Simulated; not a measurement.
Defect migration in WN (P-6m2): Al-vacancy pair (Al on one host W site, one W site vacant), neutral cell. The step: the Al atom itself jumps into the vacancy (Al-vacancy distance between ideal sites 2.87 Å throughout); the atom moves 2.32 Å along (0.00, 0.81, 0.00) of the unit cell; the moving atom starts with neighbours 2 N at 2.07, 2 N at 2.18, 2 N at 2.34 Å and ends with 2 N at 2.07, 2 N at 2.18, 2 N at 2.34 Å. A PBE band (plane-wave PAW, a 2×2×2 k-point mesh shifted by half a step along c, 54 host sites, 56 SCF runs with any check of the saddle's order, static, no finite-size correction) gives a forward barrier of 0.42 eV. The program found a first-order saddle point. The host's phase is taken as given; its stability against other phases was not computed. Forms of the defect that were not tried may lie lower.

Single points at the band's start and saddle point can refine it. Rough cost of one point, in units of the band's mean SCF on the same machine:

```csv
Level,Cost of one point
"PBE, a 4×4×3 k-point mesh shifted by half a step along c",about 5
"r2SCAN at 500 eV, a 2×2×2 k-point mesh shifted by half a step along c",about 2
```

Which of these move the barrier by more than 0.1 eV, and how far does each move it?

PBE, a 4×4×3 k-point mesh shifted by half a step along c: -0.02 eV; r2SCAN at 500 eV, a 2×2×2 k-point mesh shifted by half a step along c: -0.14 eV. Each functional is compared with PBE at the same k-points.

The program is an electronic-structure code.
